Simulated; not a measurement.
Relaxed 32-atom cells of Ni(Si,Ge) in the MnP type type, of low symmetry and near-random order, with the end members in the same type and cell. The MnP type type need not be the stable form of every end member, so that mixing against the stable forms can cost more. Left out are ordered and sheared cells and those that changed their type; one cell stands for each fraction.

All values below come from PBE (plane waves to 420 eV, PAW). Scalar-relativistic, without spin–orbit coupling; the runs are not spin-polarised.

```csv
cell,fraction of Ge,volume (Å³/atom)
NiSi,0,12.21
Ni4GeSi3,0.2500,withheld
Ni4Ge3Si,0.7500,13.36
Ni8Ge7Si,0.8750,13.55
NiGe,1,13.74
```

Problem. Fit y = y0 + (y1 − y0) x − b x (1 − x), with y0 and y1 the end rows to the rows shown by least squares, with x the second column and y the third, and predict the withheld row.

Solution. The fit gives b = -0.01, with a root-mean-square miss of 0.000 on the rows shown. At x = 0.2500 it predicts 12.59; the run gives 12.60, a miss of -0.01. The bowing term and the miss are both within the rounding of the volumes, so no bowing is resolved: the volume is linear in x (Vegard's law) to the digits shown.
